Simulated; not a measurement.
The parent structure is TlBr in the CsCl type structure (space group Pm-3m, No. 221; a = 4.053 Å). Axes: x, y, z lie along the cube axes.

The values are results of DFT with PBE, PAW potentials and a 420 eV plane-wave cutoff, spin-orbit coupling left out, not measurements.

For the base:

The band gap comes out as 1.99 eV.

One thing is altered: biaxial strain +1.50 %, plane normal [001], relaxed out of plane (Cartesian); in-plane vectors clamped, the third vector and the atoms free.

### Question
What does the calculation give for the band gap, energy relative to the base and ratio −ε⊥/ε∥ after the change?

### Answer
The band gap shrinks by 0.06 eV (1.99 eV → 1.93 eV); the energy goes up by 1.9 meV/atom; the ratio −ε⊥/ε∥ amounts to 0.62.

Spin-orbit coupling, missing from the scalar runs, can matter with Tl. Whether these cells are dynamically stable was not tested.
